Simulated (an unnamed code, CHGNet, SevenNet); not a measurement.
# MoSi2 (P6₂22, No. 180, 9 atoms in the cell; start mp-8938; the metastable hexagonal C40 form, not the stable tetragonal C11b phase): lattice constant a by level of theory

No measured value is used here.

| level (code) | value (Å) |
|---|---|
| CHGNet 0.3.0 | 4.609 |
| CHGNet-r²SCAN | 4.581 |
| SevenNet-0 | 4.649 |
| LDA (unnamed code) | 4.550 |
| PBE (unnamed code) | 4.613 |
| PBEsol (unnamed code) | 4.574 |
| PBE-D3(BJ) (unnamed code) | 4.558 |
| PBE-D4 (unnamed code) | 4.566 |

CHGNet 0.3.0, CHGNet-r²SCAN, SevenNet-0, LDA, PBE, PBEsol, PBE-D3(BJ), PBE-D4: the relaxation could not lower the start's symmetry, so the cell can be a saddle point above a distorted one. The unnamed code's density-functional and Hartree–Fock values are scalar-relativistic unless marked +SOC, with PAW data made under PBE.

Machine-learned potentials (CHGNet 0.3.0, CHGNet-r²SCAN, SevenNet-0) are trained on DFT data: a solid inside that data is no test of them.

A start named mp-… is a Materials Project structure, which need not be a measured phase.

The unnamed code is a first-principles code.
